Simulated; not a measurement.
LiAlO₂ (R-3m, No. 166; cell taken from a computed entry) was calculated with PBE-D4 (PAW).

Run with plane-wave cutoff 500 eV, 16×16×16 k mesh, gaussian smearing 0.02 eV, scalar-relativistic PAW data made under PBE.

Cell (relaxed at this level):

AlLiO$_{2}$ has the trigonal space group R-3m, hexagonal axes (No. 166), Pearson symbol hR4. Conventional cell: a = b = 2.8065 Å, c = 14.1603 Å, α = β = 90.00°, γ = 120.00°. Li on 3a has 6 O at 2.097 Å (octahedral). Al on 3b sees 6 O at 1.919 Å (octahedral). O on 6c sees 3 Al at 1.919 Å and 3 Li at 2.097 Å (octahedral). (Neighbours: up to the widest gap in distance over summed covalent radii, below 1.35, at either atom; cation-cation and far metal-metal contacts left out.)
(The calculation used a cell of 4 atoms; values per cell refer to that cell.)

**Question.** What does this level give for the band gap?

**Answer.** 
band gap: 6.43 eV (on the SCF k mesh)

Note: the relaxation could not lower the start's symmetry, so the cell can be a saddle point above a distorted one.

Computed values are for the static lattice.

The result took roughly 50 core-seconds.
